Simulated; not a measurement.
Brucite Mg(OH)2 (model structure), treated with PBE-D3(BJ) (PAW).

Settings: plane-wave cutoff 500 eV, 12×12×6 k mesh (along the axes of the cell as run), gaussian smearing 0.02 eV, scalar-relativistic PAW data made under PBE.

Cell (relaxed at this level):

MgH2O2 is taken in the trigonal space group P-3m1 (No. 164), Pearson symbol hP5. Lattice parameters: a = 3.1587 Å, b = 3.1587 Å, c = 4.6102 Å, α = 90.00°, β = 90.00°, γ = 120.00°. Mg on 1a sees 6 O at 2.100 Å (octahedral). H on 2d is coordinated by 1 O at 0.969 Å. O on 2d sees 1 H at 0.969 Å and 3 Mg at 2.100 Å (tetrahedral). (Neighbours: up to the widest gap in distance over summed covalent radii, below 1.35, at either atom; cation-cation and far metal-metal contacts left out.)

Question: Give the computed band gap.

Answer: 
- band gap = 4.51 eV (on the SCF k mesh)

Computed values are for the static lattice.

Cost on a shared machine: around 30 core-seconds (rough).

A model structure was made by putting elements into a prototype or built by hand; here it ended with the formula and space group of a phase in our tables.
